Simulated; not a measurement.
For Ge₃Si (I4/mmm, No. 139; start mp-1187004), PBE-D3(BJ) (plane waves, PAW) gives:

```
Quantity                   Value
------------------  ------------
lattice constant a       3.904 Å
c axis length            9.279 Å
cohesive energy     3.86 eV/atom
```

### Question
What does r²SCAN (PAW) give for the same quantities?

### Answer

- lattice constant a: 3.772 Å (decreases by 3.4 %)
- lattice parameter c: 10.286 Å (goes up by 11 %)
- cohesive energy: 3.42 eV/atom (decreases by 0.44 eV/atom)

Changes are worked out from the printed values.

Unless a cell is named, each level is at its own relaxed cell (PBE-D3(BJ) 17.68, r²SCAN 18.29 Å³/atom).

Caveats: the relaxation could not lower the start's symmetry, so the cell can be a saddle point above a distorted one (PBE-D3(BJ), r²SCAN). The PBE-D3(BJ) run warned that an interatomic distance lies near a switch of the dispersion term, which can move that level's cell. The program's density-functional and Hartree–Fock values are scalar-relativistic unless marked +SOC, with PAW data made under PBE.

A start named mp-… is a Materials Project structure, which can be a computed phase never made.
